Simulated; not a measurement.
Consider a 48-atom cell of (Ti,Si)O2 started in the monoclinic (baddeleyite) structure, site fractions Ti 0.250, Si 0.750, short-range order +0.05 in the first shell of the mixed sites (0 is random, a negative value favours unlike neighbours), space group Pc at the end. Its start, already relaxed from that structure with a learned potential (CHGNet), so no longer ideal baddeleyite:

```
CELL_PARAMETERS angstrom
      9.21490     0.00001    -0.73138
      0.00001     8.48172     0.00000
      0.44745     0.00000     5.16474
ATOMIC_POSITIONS crystal
  Si 0.12519 0.24950 0.65376
  Ti 0.13378 0.74509 0.67594
  Si 0.61873 0.26236 0.64735
  Si 0.62565 0.73977 0.65374
  Si 0.37033 0.25542 0.34972
  Ti 0.37307 0.75319 0.32783
  Si 0.87417 0.25780 0.35441
  Si 0.88227 0.73564 0.34418
  Si 0.37417 0.49220 0.85441
  Si 0.38227 0.01436 0.84419
  Si 0.87033 0.49458 0.84972
  Ti 0.87307 0.99681 0.82783
  Si 0.12565 0.01023 0.15374
  Si 0.11873 0.48764 0.14735
  Ti 0.63379 0.00490 0.17594
  Si 0.62519 0.50050 0.15376
  O  0.05178 0.12050 0.88627
  O  0.03137 0.59795 0.88752
  O  0.54055 0.12722 0.86543
  O  0.53803 0.61299 0.89124
  O  0.45704 0.38886 0.12283
  O  0.45611 0.89616 0.09833
  O  0.95629 0.37848 0.12052
  O  0.96658 0.88152 0.12264
  O  0.45629 0.37152 0.62052
  O  0.46658 0.86848 0.62264
  O  0.95704 0.36114 0.62283
  O  0.95611 0.85384 0.59833
  O  0.03803 0.13701 0.39124
  O  0.04055 0.62278 0.36543
  O  0.53137 0.15205 0.38752
  O  0.55178 0.62950 0.38627
  O  0.20664 0.37894 0.88156
  O  0.21955 0.90118 0.88896
  O  0.70639 0.38607 0.88403
  O  0.70402 0.87193 0.87382
  O  0.29408 0.12294 0.12222
  O  0.27797 0.60218 0.10374
  O  0.79932 0.12982 0.12797
  O  0.79109 0.60997 0.11599
  O  0.29109 0.14003 0.61599
  O  0.29932 0.62018 0.62797
  O  0.77797 0.14782 0.60374
  O  0.79408 0.62706 0.62222
  O  0.20639 0.36393 0.38403
  O  0.20402 0.87807 0.37383
  O  0.70664 0.37106 0.38156
  O  0.71955 0.84882 0.38896
```

Method: PBE (plane waves to 420 eV, PAW). Spin–orbit coupling is left out; the runs are not spin-polarised; PBE gaps are too small against experiment. Its k-point mesh 2×2×4, Fermi–Dirac width 0.01 eV.

Question: Predict the alloy's volume, bond lengths and gap.

Answer: volume per atom: 8.50 Å³
O–Si bonds: 1.813 Å on average, from 1.736 to 1.905 (72)
O–Ti bonds: 1.963 Å on average, from 1.867 to 2.153 (24)
check of the structure type: not passed: over a tenth of the atoms count other neighbours than the ideal type within 1.2 times their shortest bond (scaled by covalent radii), so no mixing enthalpy is given
PBE gap over the mesh and listed points off it: 2.36 eV
